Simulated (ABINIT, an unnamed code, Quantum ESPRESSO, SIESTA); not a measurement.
**SnSe2 (P-3m1, 3 atoms in the cell) computed with different codes at matched settings**

Self-consistent single point.

```
CELL_PARAMETERS angstrom
      3.82576     0.00000     0.00000
     -1.91288     3.31321     0.00000
      0.00000     0.00000     6.45864
ATOMIC_POSITIONS crystal
  Sn 0.00000 0.00000 0.00000
  Se 0.66667 0.33333 0.75710
  Se 0.33333 0.66667 0.24290
```

Shared settings, as the unnamed code writes them: kpoints.mp_grid.grid = 7 7 4; magnetization.spin_orbit = true; scf.occupations.method = fixed. Potentials and cutoffs stand in the table.

| code | model | pressure (GPa) | largest force (eV/Å) | gap on the mesh (eV) | cutoff |
|---|---|---|---|---|---|
| ABINIT | PBE, spin-orbit coupling, PAW (JTH v2.0 PBE PAW) | 2.64 | 0.364 | 0.802 | 40 Ry |
| Quantum ESPRESSO | PBE, spin-orbit coupling, PseudoDojo fully relativistic norm-conserving (PBE) pseudopotentials | 2.83 | 0.371 | 0.800 | 90 Ry |
| SIESTA | GGA PBE with spin-orbit coupling, numerical atomic orbitals DZP, PseudoDojo PBE fully relativistic norm-conserving potentials (rewritten from UPF to PSML) | – | 1.060 | 0.843 | grid 350 Ry |
| unnamed code | PBE with spin-orbit coupling, PAW files | 2.72 | 0.360 | 0.808 | 30.9 Ry |

A dash marks a value that a program does not give, or that is left out as unsure.

Gaps are read on the mesh.

The spread over the programs that give each value: pressure within 0.19 GPa; largest force from 0.360 to 1.060 eV/Å; gap on the mesh within 0.043 eV.

SIESTA uses small atom-centred bases, whose incompleteness enters pressures, forces and empty levels differently from a plane-wave cutoff. The unnamed code's pressure is given at a fixed set of plane waves, as the other plane-wave codes print theirs. In the force vectors, SIESTA (by 0.696) lies more than 0.08 eV/Å from the median of the plane-wave programs.

The starting cell comes from a database of computed structures (which also holds hypothetical and non-ambient phases and stackings), without a prior relaxation at this level. Its lattice was rescaled by a random factor within 2.5 % of one.

Keys are those of the unnamed code.
